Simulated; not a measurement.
## CdTe (within 0.1 Å of P6₄22, No. 181, 6 atoms in the cell; start mp-1492; a measured phase of this formula has another space group)

Level of theory: PBEsol (plane waves, PAW).

Numerical settings: plane-wave cutoff 520 eV, 18×18×6 k mesh (along the axes of the cell as run), Fermi–Dirac smearing 0.05 eV, scalar-relativistic PAW data made under PBE.

Cell (relaxed with PBEsol):

```
CdTe
1.0
    4.52254     0.00000     0.00000
   -2.26127     3.91664     0.00000
    0.00000     0.00000    10.26595
Cd Te
3 3
Cartesian
 -1.11737   1.93534   6.84397
  1.14390   1.98130   0.00000
  2.23474   0.00000   3.42198
 -1.12411   1.94702   1.71099
  1.13716   1.96962   5.13298
  2.24822   0.00000   8.55496
```

```
Item                                                   Value
--------  --------------------------------------------------
band gap  0.10 eV (under three smearing widths, so not firm)
```

Spin–orbit coupling is not included; it can close the smallest gap of 0.10 eV.

Cost on a shared machine: roughly 2.4 core-minutes.

A start named mp-… is a Materials Project structure, which need not be a measured phase.
